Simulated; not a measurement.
## Rb2TiCl6 (Fm-3m, No. 225, 9 atoms in the cell; start COD 1010193)

Computed with r²SCAN+SOC (PAW).

Run with plane-wave cutoff 560 eV, 6×6×6 k mesh, Fermi–Dirac smearing 0.01 eV, PAW data made under PBE.

Cell (measured lattice):

Rb2TiCl6 is modelled in the cubic space group Fm-3m (No. 225), Pearson symbol cF36. Conventional cell: a = b = c = 9.9220 Å, α = β = γ = 90.00°. Rb on 8c is coordinated by 12 Cl at 3.511 Å (cuboctahedral). Ti on 4a sees 6 Cl at 2.332 Å (octahedral). Cl on 24e sees 1 Ti at 2.332 Å and 4 Rb at 3.511 Å (square pyramidal). (Neighbours: up to the widest gap in distance over summed covalent radii, below 1.35, at either atom; cation-cation and far metal-metal contacts left out.)
(The calculation used a cell of 9 atoms; values per cell refer to that cell.)

```
Property                                                 Result
-------------------------------------------  ------------------
band gap                                     2.48 eV (indirect)
smallest direct gap on the k points sampled             2.51 eV
```

Note: the file's cell can be that of a phase stable at another temperature; cell and atoms aren't relaxed at this level (largest force component 0.24 eV/Å, pressure 1.0 GPa).

Static lattice: no zero-point or thermal effects.

The result took around 11 core-minutes (rough).
